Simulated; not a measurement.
**O interstitial (zinc-blende BAs host)**

The numbers are results of PBE, PAW (plane waves to 420 eV), not measurements. The supercell holds 64 host sites (2×2×2 repeats of the unit cell), with a 2×2×2 shifted k-point sampling for the final energies. Site at the start: void with 4B nearest. Energies of charged states are corrected for periodic images (point charge plus alignment at distant sites). Dielectric constants: PBE linear response of the host. Host gap at this level: 1.20 eV. Finite-size and sampling errors can reach tenths of an eV here. PBE underestimates the host's gap, which shifts levels and can delocalise carriers. Spin–orbit coupling is left out. Each state is the lowest found from its start.

The name describes the start; the neighbours show where the added atom ended.

```tsv
charge	moment (μB)	largest move off a lattice site (Å)	two nearest neighbours of the added atom at the end (Å)	image correction with alignment (eV)
+1*	quenched	0.49	B 1.43, B 1.43	–
0	not spin-polarised	0.50	B 1.44, B 1.44	0.00
−1†	quenched	0.52	B 1.43, B 1.43	0.10
−2	not spin-polarised	0.53	B 1.44, B 1.44	0.47
```

* At this level the carrier isn't localised at the defect: at charge +1 holes occupy the valence band. Such a state is shallow or no state of the defect, and this cell gives it no level.

† Not settled in this cell, so no level is given: charge −1: a level filled in part.

Starting moments that weren't kept: charge +1 began with 1 μB and ended with 0.0; charge −1 began with 1 μB and ended with 0.0.

Not the lowest form at charge 0: the same atoms from another starting site (void with 4As nearest) ended lower there, by 3.12 eV. There the O atom ended bonded to one B and one As. At charge +1 too, the run from that other site ended lower, in the same B–O–As form. At charges −1 and −2 the runs from that other site ended higher than the form shown here, but in a different structure, with O still in the void among four As. They don't show how the B–O–As form ranks at those charges.

Flagged in the runs: a doubtful potential alignment.
